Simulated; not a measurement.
## What As on a N site, symmetric start does to GaN

Take a 16-atom supercell of GaN in the zinc blende structure (space group F-43m, No. 216; a = 4.498 Å) at its relaxed geometry as the base.

It is then changed as follows: one N atom is replaced by As, atoms relaxed at fixed cell.

The values are results of DFT with r2SCAN, PAW potentials and a 500 eV plane-wave cutoff, scalar-relativistic without spin-orbit coupling, earlier PAW set, not measurements. Settings: 5×5×5 k-points, 0.01 eV Fermi–Dirac smearing.

The pressure goes from zero to 21.2 GPa and the energy gained by relaxation is 3.60 eV. The largest displacement of a host atom from its site in the perfect cell comes out as 0.20 Å and the mean distance from the defect site to its nearest host atoms grows by 20 pm, from 195 pm to 215 pm.

In so small a cell the defect repeats every few ångströms: this is an ordered compound, not a dilute defect. The defect started on the symmetric site and kept its symmetry, so it may sit on a saddle. The starting moment on As died away, as expected: As has as many valence electrons as N, so none is left unpaired. The defect cell is spin-polarised and ends with 0.0 μB. This is not the structure that GaN has at room temperature and ambient pressure.
